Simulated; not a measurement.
Start from MoTe$_{2}$ in the 2H-MoS2 type structure (space group P6_3/mmc, No. 194).

Space group P6₃/mmc (No. 194); a = b = 3.5421 Å, c = 14.1819 Å, α = β = 90.00°, γ = 120.00°

| atom | site | symmetry | x | y | z |
|---|---|---|---|---|---|
| Mo | 2d | -6m2 | 0.6667 | 0.3333 | 0.2500 |
| Te | 4f | 3m. | 0.3333 | 0.6667 | 0.1235 |

Calculations: r2SCAN+rVV10, no spin-orbit coupling.

One change was made to it. Results:

The energy increases by 13 meV/atom; the lattice parameter a increases by 0.005 Å, from 3.542 Å to 3.547 Å; the gap between layers is 3.66 Å; the band gap increases by 0.14 eV (0.87 eV → 1.01 eV).

Shifts are given in a₁ = a + b and a₂ = b, where a and b are the in-plane axes of the cell above; turns are about the c axis through the origin. The layer that is stacked is the one around z = 1/4 in the cell above.

Question: What was done to the base?
(A) one layer a cell, next layer shifted by [0, 0], start P-6m2
(B) two layers a cell, second turned by 180° and shifted by (a₁+a₂)/3, start P6_3/mmc
(C) two layers a cell, second shifted by (a₁+a₂)/3, start P-6m2
(D) two layers a cell, second turned by 180° and shifted by 2(a₁+a₂)/3, start P6_3/mmc

Answer: B, two layers a cell, second turned by 180° and shifted by (a₁+a₂)/3, start P6_3/mmc. For comparison, the band gap in the other runs: two layers a cell, second shifted by (a₁+a₂)/3, start P-6m2 gives 0.91 eV; two layers a cell, second turned by 180° and shifted by 2(a₁+a₂)/3, start P6_3/mmc gives 1.14 eV; one layer a cell, next layer shifted by [0, 0], start P-6m2 gives 1.10 eV.

With Te present, leaving out spin-orbit coupling can shift gaps and masses markedly. Relaxations can't break the symmetry they start with, and stability was not tested.
